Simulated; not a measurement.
Response to strain in CdF2

Start from CdF2 in the fluorite structure (space group Fm-3m, No. 225).

```
CELL_PARAMETERS angstrom
      0.00000     2.69198     2.69198
      2.69198     0.00000     2.69198
      2.69198     2.69198     0.00000
ATOMIC_POSITIONS crystal
  Cd 0.00000 0.00000 0.00000
  F  0.25000 0.25000 0.25000
  F  0.75000 0.75000 0.75000
```

Cartesian axes are those of the cell as printed.

Strains are applied to the cell with its other strains held at zero, and any free atomic positions relax.

Level of theory: plane-wave PAW DFT at the PBEsol level (unnamed code 420 eV), spin-orbit coupling left out.

```
change                            gap character  band gap  smallest direct gap
------------------------------  ---------------  --------  -------------------
base                                          –   2.94 eV              3.43 eV
uniaxial strain ε_zz = −2.00 %  indirect, R → Γ   3.00 eV              3.45 eV
uniaxial strain ε_zz = −1.00 %  indirect, R → Γ   2.97 eV              3.44 eV
uniaxial strain ε_zz = −0.50 %  indirect, G → Γ   2.96 eV              3.43 eV
uniaxial strain ε_zz = +0.50 %  indirect, P → Γ   2.92 eV              3.41 eV
uniaxial strain ε_zz = +1.00 %  indirect, P → Γ   2.90 eV              3.39 eV
uniaxial strain ε_zz = +1.50 %  indirect, P → Γ   2.88 eV              3.37 eV
uniaxial strain ε_zz = +2.00 %  indirect, P → Γ   2.85 eV              3.35 eV
uniaxial strain ε_zz = +2.50 %  indirect, P → Γ   2.83 eV              3.32 eV
uniaxial strain ε_zz = +3.00 %  indirect, P → Γ   2.81 eV              3.30 eV
```

Whether these cells are dynamically stable was not tested. k-point labels follow each cell's own Brillouin zone. In the strained cells R and G are equivalent by symmetry, so the change of label between them is no move of the valence band edge.
